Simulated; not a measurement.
**fcc Pd (0 0 1) on tetragonal BaTiO3 (0 0 1) (film strained to the substrate, started from cuts of the bulks and a machine-learned relaxation; slabs Ba4Ti4O12 and Pd12, which can lie off the formulas)**

A periodic stack without vacuum, fcc Pd (0 0 1) on tetragonal BaTiO3 (0 0 1) (film strained to the substrate, started from cuts of the bulks and a machine-learned relaxation; slabs Ba4Ti4O12 and Pd12, which can lie off the formulas): substrate slab Ba4Ti4O12, film Pd12, surface cells [[0, 1], [-1, 0]] and [[0, -1], [2, 1]], film strained by +1.1 and +1.1 %, outermost planes BaO/OTi and Pd/Pd as cut, which need not be the usual terminations and can put a slab off its formula.

The start was prepared with a machine-learned potential, and the result is one local minimum, with the in-plane cell held and forces under 0.04 eV/Å; the film can end far from its bulk form.

All values below come from PBE (plane waves to 420 eV, PAW). Scalar-relativistic, without spin–orbit coupling; the runs are not spin-polarised; PBE gaps are too small against experiment. Its k-point mesh 8×8×1, Fermi–Dirac width 0.05 eV.

* **interface area**: 15.9 Å²
* **period**: 29.70 Å
* **heights between the nearest atoms of the two slabs at the two interfaces**: 2.13 and 3.04 Å
* **Ba–Pd contacts across the interfaces within 1.22 times the sum of covalent radii**: 4, mean 3.64 Å
* **Pd–Ti contacts across the interfaces within 1.22 times the sum of covalent radii**: 4, mean 3.03 Å
* **O–Pd contacts across the interfaces within 1.22 times the sum of covalent radii**: 2, mean 2.13 Å

```yaml
crystal:
  lattice:
    - [3.98376, -0.00123, -0.12556]
    - [-0.00107, 3.98504, -0.07419]
    - [-0.96055, 0.76042, 29.73210]
  atoms:
    - { symbol: Ba, position: [0.92543, 0.90609, 0.04790] }
    - { symbol: Ti, position: [0.45988, 0.40108, 0.11680] }
    - { symbol: O, position: [0.42597, 0.41404, 0.05643] }
    - { symbol: O, position: [0.45437, 0.91573, 0.12298] }
    - { symbol: O, position: [0.95419, 0.41484, 0.12295] }
    - { symbol: Ba, position: [0.99118, 0.90439, 0.19022] }
    - { symbol: Ti, position: [0.53047, 0.39469, 0.25874] }
    - { symbol: O, position: [0.48956, 0.41069, 0.19753] }
    - { symbol: O, position: [0.51563, 0.91771, 0.26544] }
    - { symbol: O, position: [0.01294, 0.41500, 0.26542] }
    - { symbol: Ba, position: [0.05535, 0.90280, 0.33206] }
    - { symbol: Ti, position: [0.59406, 0.39371, 0.40028] }
    - { symbol: O, position: [0.55252, 0.40937, 0.33901] }
    - { symbol: O, position: [0.57809, 0.91588, 0.40707] }
    - { symbol: O, position: [0.07568, 0.41352, 0.40706] }
    - { symbol: Ba, position: [0.11670, 0.90367, 0.47388] }
    - { symbol: Ti, position: [0.64843, 0.40151, 0.54170] }
    - { symbol: O, position: [0.61805, 0.40514, 0.48036] }
    - { symbol: O, position: [0.65133, 0.90101, 0.54659] }
    - { symbol: O, position: [0.15098, 0.40105, 0.54655] }
    - { symbol: Pd, position: [0.21936, 0.89527, 0.68504] }
    - { symbol: Pd, position: [0.71951, 0.39522, 0.68535] }
    - { symbol: Pd, position: [0.68714, 0.89811, 0.61840] }
    - { symbol: Pd, position: [0.18690, 0.39799, 0.61838] }
    - { symbol: Pd, position: [0.28268, 0.88903, 0.81570] }
    - { symbol: Pd, position: [0.78256, 0.38915, 0.81566] }
    - { symbol: Pd, position: [0.75114, 0.89217, 0.75054] }
    - { symbol: Pd, position: [0.25112, 0.39217, 0.75052] }
    - { symbol: Pd, position: [0.34525, 0.88319, 0.94565] }
    - { symbol: Pd, position: [0.84539, 0.38307, 0.94562] }
    - { symbol: Pd, position: [0.81410, 0.88625, 0.88062] }
    - { symbol: Pd, position: [0.31405, 0.38602, 0.88085] }
```
